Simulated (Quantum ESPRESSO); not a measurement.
Quantum ESPRESSO 7.5, DFT, PBE, plane waves, SSSP 1.1.2 efficiency PBE: Ru(0001) slab of 6 layers, 1x1 (Ru6), unrelaxed, 6 atoms. Basis and mesh were picked for this test and aren't claimed converged.

cell: 2.71, 2.71, 19.70 Å; 90, 90, 60°
task: scf
k mesh: 9×9×1
ecutwfc: 45 Ry
ecutrho: 360 Ry
occupations: smearing
smearing: mv
degauss: 0.02 Ry
conv_thr: 6e-09 Ry
tprnfor: true
tstress: false
k-point pools (-nk): 4
diagonalization: david (default)
k-points computed: 12
bands: 58
electrons: 96
G-vectors of the density: 97461
FFT grid: 36×36×225
symmetry operations: 12

Settings of this run: mixing_mode = TF, mixing_beta = 0.1, mixing_ndim = 8; 8 ranks.

| SCF iteration | band solver's avg # of iterations (first pass) | estimated scf accuracy (Ry) |
|---|---|---|
| 1 | 3.2 | 2.28533408 |
| 2 | 1.2 | 1.58344249 |
| 3 | 1.0 | 0.40829733 |
| 4 | 1.4 | 0.20748791 |
| 5 | 2.5 | 0.12474770 |
| 6 | 1.8 | 0.07630751 |
| 7 | 2.1 | 0.04532658 |
| 8 | 2.2 | 0.06469583 |
| 9 | 1.0 | 0.04887917 |
| 10 | 2.2 | 0.01920845 |
| 11 | 2.0 | 0.02173378 |
| 12 | 2.6 | 0.03554087 |
| 13 | 1.0 | 0.03064591 |
| 14 | 2.5 | 0.01323830 |
| 15 | 2.8 | 0.00285160 |
| 16 | 2.1 | 0.00354935 |
| 17 | 2.0 | 0.00227131 |
| 18 | 2.5 | 0.00046445 |
| 19 | 2.0 | 0.00027340 |
| 20 | 2.0 | 0.00020438 |
| 21 | 3.1 | 0.00020319 |
| 22 | 2.5 | 0.00007758 |
| 23 | 2.6 | 0.00006178 |
| 24 | 2.6 | 0.00004786 |
| 25 | 2.6 | 0.00003253 |
| 26 | 1.8 | 0.00001562 |
| 27 | 2.9 | 0.00000274 |
| 28 | 2.4 | 0.00000120 |
| 29 | 3.8 | 0.00000125 |
| 30 | 3.2 | 0.00000025 |
| 31 | 1.9 | 0.00000019 |
| 32 | 3.3 | 0.00000016 |
| 33 | 3.1 | 0.00000002 |
| 34 | 3.8 | 0.00000002 |
| 35 | 2.9 | 7.2E-09 |
| 36 | 2.8 | 4.6E-09 |

It converged after 36 SCF iterations.

**Question.** The cycle is slow. Which setting should be changed?

**Answer.** One answer among several that fit: mixing_mode = plain (17 SCF iterations) or mixing_beta = 1 (17 SCF iterations) or mixing_beta = 0.7 (19 SCF iterations), all else kept. The other changes of this size gave: mixing_beta = 0.4 (21); mixing_mode = local-TF (26); mixing_beta = 0.2 (30). With more settings changed, the fewest of all runs of this system: mixing_mode = local-TF, mixing_beta = 0.7 (13). The first change moves the result by: energy equal as printed, forces (largest component) 0.075 meV/Å. Counts are of single runs.
